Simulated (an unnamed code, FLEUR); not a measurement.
An unnamed-code input for a self-consistent single point of LaB6 (Pm-3m, 7 atoms in the cell) (DFT, PBEsol, plane waves, PAW files made with PBE):

Unnamed-code input:
```yaml
# LaB6
crystal:
  lattice:
    - [4.182094, 0.000000, 0.000000]
    - [0.000000, 4.182094, 0.000000]
    - [0.000000, 0.000000, 4.182094]
  atoms:
    - { symbol: La, position_ang: [0.000000, 0.000000, 0.000000] }
    - { symbol: B, position_ang: [3.346177, 2.091047, 2.091047] }
    - { symbol: B, position_ang: [0.835917, 2.091047, 2.091047] }
    - { symbol: B, position_ang: [2.091047, 3.346177, 2.091047] }
    - { symbol: B, position_ang: [2.091047, 0.835917, 2.091047] }
    - { symbol: B, position_ang: [2.091047, 2.091047, 3.346177] }
    - { symbol: B, position_ang: [2.091047, 2.091047, 0.835917] }
kpoints:
  mp_grid:
    grid: [11, 11, 11]
hamiltonian:
  xc: pbesol
  pseudopotentials:
    paw: { folder: ./paw }
    kind: paw
scf:
  occupations:
    method: fermi_dirac
    width: 0.1
output:
  forces: true
  eigenvalues: true
  stress: true
```

Q: Translate this input to FLEUR.

A: This is the input that was run; spellings and numerical settings could be chosen otherwise.

Input of the input generator:

```
scf LaB6
&input film=f /
1.0000000000 0.0000000000 0.0000000000
0.0000000000 1.0000000000 0.0000000000
0.0000000000 0.0000000000 1.0000000000
7.9030122874
1.0 1.0 1.0

7
57 0.0000000000 0.0000000000 0.0000000000
5 0.8001200000 0.5000000000 0.5000000000
5 0.1998800000 0.5000000000 0.5000000000
5 0.5000000000 0.8001200000 0.5000000000
5 0.5000000000 0.1998800000 0.5000000000
5 0.5000000000 0.5000000000 0.8001200000
5 0.5000000000 0.5000000000 0.1998800000

&comp jspins=1 /
&exco xctyp='PBEs' /
&kpt div1=11 div2=11 div3=11 /
&end /
```

```xml
<?xml version="1.0" encoding="UTF-8" standalone="no"?>
<fleurInput fleurInputVersion="0.39">
   <comment>
      scf LaB6                                                                                            
   </comment>
   <calculationSetup>
      <cutoffs Kmax="4.1" Gmax="12.3" GmaxXC="12.3" numbands="0"/>
      <scfLoop itmax="60" minDistance="0.00001" maxIterBroyd="40" imix="Anderson" alpha="0.05" precondParam="0.0" spinf="2.0"/>
      <coreElectrons ctail="T" frcor="F" kcrel="0" coretail_lmax="0"/>
      <xcFunctional name="PBEs" relativisticCorrections="F"/>
      <magnetism jspins="1"/>
      <soc l_soc="F" theta="0.0" phi="0.0" spav="F"/>
      <expertModes spex="0" secvar="F"/>
      <geometryOptimization l_f="T" forcealpha="1.0" forcemix="BFGS" epsdisp="0.00001" epsforce="0.00001"/>
      <ldaU l_linMix="F" mixParam="0.05" spinf="1.0"/>
   </calculationSetup>
   <cell>
      <bzIntegration valenceElectrons="29.0" mode="hist" fermiSmearingEnergy="0.00367493">
         <kPointListSelection listName="default-1"/>
         <!-- k-points included here -->
         <xi:include xmlns:xi="http://www.w3.org/2001/XInclude" href="kpts.xml"> </xi:include>
      </bzIntegration>
      <!-- symmetry operations included here -->
      <xi:include xmlns:xi="http://www.w3.org/2001/XInclude" href="sym.xml"> </xi:include>
      <bulkLattice scale="1.0">
         <bravaisMatrix>
            <row-1>    7.9030122874000002     0.0000000000000000     0.0000000000000000</row-1>
            <row-2>    0.0000000000000000     7.9030122874000002     0.0000000000000000</row-2>
            <row-3>    0.0000000000000000     0.0000000000000000     7.9030122874000002</row-3>
         </bravaisMatrix>
      </bulkLattice>
   </cell>
   <atomSpecies>
      <species name="Lanthanum (La)" element="La" atomicNumber="57">
         <mtSphere radius="2.68" gridPoints="925" logIncrement="0.014"/>
         <atomicCutoffs lmax="10" lnonsphr="8"/>
         <electronConfig flipSpins="F">
            <coreConfig>(1s1/2) (2s1/2) (2p1/2) (2p3/2) (3s1/2) (3p1/2) (3p3/2) (4s1/2) (3d3/2) (3d5/2) (4p1/2) (4p3/2) (4d3/2) (4d5/2)</coreConfig>
            <valenceConfig>(5s1/2) (5p1/2) (5p3/2) (6s1/2) (5d3/2) (5d5/2)</valenceConfig>
            <stateOccupation state="(5d3/2)" spinUp="0.2" spinDown="0.2"/>
            <stateOccupation state="(5d5/2)" spinUp="0.3" spinDown="0.3"/>
         </electronConfig>
         <energyParameters s="6" p="6" d="5" f="4"/>
         <lo type="SCLO" l="0" n="5" eDeriv="0"/>
         <lo type="SCLO" l="1" n="5" eDeriv="0"/>
      </species>
      <species name="Boron (B)" element="B" atomicNumber="5">
         <mtSphere radius="1.47" gridPoints="509" logIncrement="0.02"/>
         <atomicCutoffs lmax="6" lnonsphr="4"/>
         <electronConfig flipSpins="F">
            <coreConfig>(1s1/2)</coreConfig>
            <valenceConfig>(2s1/2) (2p1/2) (2p3/2)</valenceConfig>
            <stateOccupation state="(2p1/2)" spinUp="0.1666666666667" spinDown="0.1666666666667"/>
            <stateOccupation state="(2p3/2)" spinUp="0.3333333333333" spinDown="0.3333333333333"/>
         </electronConfig>
         <energyParameters s="2" p="2" d="3" f="4"/>
      </species>
   </atomSpecies>
   <atomGroups>
      <atomGroup species="Lanthanum (La)">
         <relPos label="                   1">.0000000000 .0000000000 .0000000000</relPos>
         <force calculate="T" relaxXYZ="TTT"/>
      </atomGroup>
      <atomGroup species="Boron (B)">
         <relPos label="                   2">-.1998800000 1.000/2.000 1.000/2.000</relPos>
         <relPos label="                   3">.1998800000 1.000/2.000 1.000/2.000</relPos>
         <relPos label="                   4">1.000/2.000 -.1998800000 1.000/2.000</relPos>
         <relPos label="                   5">1.000/2.000 .1998800000 1.000/2.000</relPos>
         <relPos label="                   6">1.000/2.000 1.000/2.000 -.1998800000</relPos>
         <relPos label="                   7">1.000/2.000 1.000/2.000 .1998800000</relPos>
         <force calculate="T" relaxXYZ="TTT"/>
      </atomGroup>
   </atomGroups>
   <output dos="F" band="F" slice="F">
      <checks vchk="F" cdinf="F"/>
      <bandDOS minEnergy="-.5*Htr" maxEnergy="0.5*Htr" sigma="0.015" storeEVData="T"/>
      <vacuumDOS vacdos="F" integ="F" star="F" nstars="0" locx1="0.0" locy1="0.0" locx2="0.0" locy2="0.0" nstm="0" tworkf="0.0"/>
      <unfoldingBand unfoldBand="F" supercellX="1" supercellY="1" supercellZ="1"/>
      <plotting iplot="0" polar="F">
         <plot TwoD="T" vec1="  1.0  0.0  0.0" vec2="  0.0  1.0  0.0" vec3="  0.0  0.0  1.0" zero="  0.0  0.0  0.0" file="plot"/>
      </plotting>
      <chargeDensitySlicing numkpt="0" minEigenval="0.0" maxEigenval="0.0" nnne="0" pallst="F"/>
      <specialOutput eonly="F"/>
      <magneticCircularDichroism mcd="F" energyLo="-10.0" energyUp="0.0"/>
   </output>
  <!-- We include the file relax.xml here to enable relaxations (see documentation) -->
  <xi:include xmlns:xi="http://www.w3.org/2001/XInclude" href="relax.xml"> <xi:fallback/> </xi:include>
</fleurInput>
```

Basis, cutoffs, solver keys and any potentials are the target program's own. This input uses DFT, PBEsol, all-electron FLAPW (FLEUR), scalar-relativistic valence.

The starting cell comes from a database of computed structures (which also holds hypothetical and non-ambient phases and stackings), without a prior relaxation at this level. Its lattice was rescaled by a random factor within 2.5 % of one.
